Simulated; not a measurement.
**SiC, response to strain**

Consider SiC (space group P6_3mc, No. 186; a = 3.078 Å, c = 10.076 Å).

Strains are applied to the cell and any free atomic positions relax.

Method: plane-wave PAW DFT at the PBEsol level (unnamed code 420 eV), spin-orbit coupling left out.

```json
[
 {"case": "base", "band gap": "2.12 eV", "shortest interatomic distance": "1.883 Å", "smallest direct gap": "3.24 eV"},
 {"case": "isotropic strain +0.75 %", "band gap": "2.11 eV", "shortest interatomic distance": "1.898 Å", "smallest direct gap": "3.23 eV"},
 {"case": "isotropic strain +1.50 %", "band gap": "2.11 eV", "shortest interatomic distance": "1.912 Å", "smallest direct gap": "3.22 eV"},
 {"case": "isotropic strain +2.25 %", "band gap": "2.10 eV", "shortest interatomic distance": "1.926 Å", "smallest direct gap": "3.20 eV"},
 {"case": "isotropic strain +3.00 %", "band gap": "2.09 eV", "shortest interatomic distance": "1.940 Å", "smallest direct gap": "3.19 eV"}
]
```

No phonon test of stability was made.
